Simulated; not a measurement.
This concerns the formation energy of the neutral V_Ga in GaN (wurtzite, P6₃mc). Reaction: 36 GaN (wurtzite) → cell A + Ga (Cmce).

Cell A: a supercell of 72 sites of GaN (wurtzite, P6₃mc) with one empty Ga site amid 4 N; an odd number of electrons; spin state with PBE: parallel moments, net moment 3.0 μB a cell, k-point mesh 3×3×2.
```
CELL_PARAMETERS angstrom
      9.65512     0.00000     0.00000
     -4.82756     8.36158     0.00000
      0.00000     0.00000    10.48631
ATOMIC_POSITIONS crystal
  Ga 0.10990 0.22343 0.49837
  N  0.22222 0.11111 0.45817
  N  0.10002 0.23331 0.18186
  Ga 0.22222 0.11111 0.74750
  Ga 0.11158 0.22175 0.99876
  N  0.22222 0.11111 0.93703
  N  0.11053 0.22281 0.68835
  Ga 0.22432 0.44512 0.25071
  Ga 0.11086 0.55543 0.49944
  N  0.22272 0.44527 0.43829
  N  0.11155 0.55577 0.18813
  Ga 0.22240 0.44496 0.74940
  Ga 0.11139 0.55570 0.99983
  N  0.22267 0.44494 0.93720
  N  0.11090 0.55545 0.68770
  Ga 0.22432 0.77921 0.25071
  Ga 0.10990 0.88646 0.49837
  N  0.22272 0.77745 0.43829
  N  0.10002 0.86671 0.18186
  Ga 0.22240 0.77744 0.74940
  Ga 0.11158 0.88983 0.99876
  N  0.22267 0.77773 0.93720
  N  0.11053 0.88772 0.68835
  Ga 0.55413 0.10901 0.25071
  Ga 0.44687 0.22343 0.49837
  N  0.55588 0.11061 0.43829
  N  0.46663 0.23331 0.18186
  Ga 0.55590 0.11094 0.74940
  Ga 0.44350 0.22175 0.99876
  N  0.55561 0.11066 0.93720
  N  0.44561 0.22281 0.68835
  Ga 0.55413 0.44512 0.25071
  Ga 0.44456 0.55580 0.50015
  N  0.55588 0.44527 0.43829
  N  0.44482 0.55631 0.18790
  Ga 0.55590 0.44496 0.74940
  Ga 0.44440 0.55546 0.99937
  N  0.55561 0.44494 0.93720
  N  0.44459 0.55584 0.68800
  Ga 0.55556 0.77778 0.24971
  Ga 0.44456 0.88877 0.50015
  N  0.55556 0.77778 0.43805
  N  0.44482 0.88851 0.18790
  Ga 0.55556 0.77778 0.75003
  Ga 0.44440 0.88894 0.99937
  N  0.55556 0.77778 0.93816
  N  0.44459 0.88875 0.68800
  Ga 0.88822 0.10901 0.25071
  Ga 0.77790 0.22248 0.49944
  N  0.88806 0.11061 0.43829
  N  0.77756 0.22178 0.18813
  Ga 0.88837 0.11094 0.74940
  Ga 0.77764 0.22194 0.99983
  N  0.88839 0.11066 0.93720
  N  0.77788 0.22243 0.68770
  Ga 0.88889 0.44444 0.24891
  Ga 0.77790 0.55543 0.49944
  N  0.88889 0.44444 0.43760
  N  0.77756 0.55577 0.18813
  Ga 0.88889 0.44444 0.74987
  Ga 0.77764 0.55570 0.99983
  N  0.88889 0.44444 0.93828
  N  0.77788 0.55545 0.68770
  Ga 0.88822 0.77921 0.25071
  Ga 0.77754 0.88877 0.50015
  N  0.88806 0.77745 0.43829
  N  0.77703 0.88851 0.18790
  Ga 0.88837 0.77744 0.74940
  Ga 0.77787 0.88894 0.99937
  N  0.88839 0.77773 0.93720
  N  0.77750 0.88875 0.68800
```

Reference: Ga (Cmce), 4 atoms in the cell, k-point mesh 16×16×14 on the run's own vectors. Conventional cell: a = 4.5914 Å, b = 7.7352 Å, c = 4.5770 Å, α = 90.00°, β = 90.00°, γ = 90.00°.

Reference: GaN (wurtzite, P6₃mc), 72 atoms in the cell, the relaxed perfect crystal repeated, atoms not moved again, k-point mesh 3×3×2 on the run's own vectors.

All numbers come from an electronic-structure code, plane waves with PAW, the program's default PAW set, cutoff 420 eV. The structures are at rest with PBE, within the held lattices; other levels are single points on them. HSE06 runs on coarser k-point meshes, mended by the PBE difference between the two meshes. Some cells are metallic or hold partly filled levels, where a hybrid on a coarse mesh is less sure. Neutral cells; Fermi-Dirac smearing of at most 0.10 eV in the solids, energies taken to zero width. The lattices are those relaxed with PBE, so at other levels the solids can be strained, which adds to the spread. Larger cells are relaxed from a start prepared with the learned potential CHGNet, on a coarser mesh till forces fall under 0.03 eV/Å, which some starts already meet. A dispersion term (D3(BJ), or D4 for r2SCAN) was computed beside these levels and is taken off wherever the name lacks it. The PAW files were made for PBE and serve at the other functionals too. Space groups of crystals are read within 0.01 Å. Nuclei at rest; no vibrational terms. The structures are the rest points that the relaxations reached, not proven lowest. No search over spin orders was made beyond those shown. Values are for these cell sizes. Mesh and cell size may move defect energies by 0.1 eV or more. The value holds for the reservoirs listed; other chemical potentials shift it. Cell A has symmetry P3m1 within 0.02 Å and got no random move, so less symmetric positions, which may lie lower, weren't tried.

Question: What is the computed value (PBE)?

Answer: 6.99 eV, for 36 GaN (wurtzite) → cell A + Ga (Cmce).

Question: List the value at the remaining levels and say how far they part.

Answer: 
```csv
Level,value (eV),less PBE
HSE06,7.74,0.75
```

The levels shown span 0.75 eV, from PBE (6.99) to HSE06 (7.74).
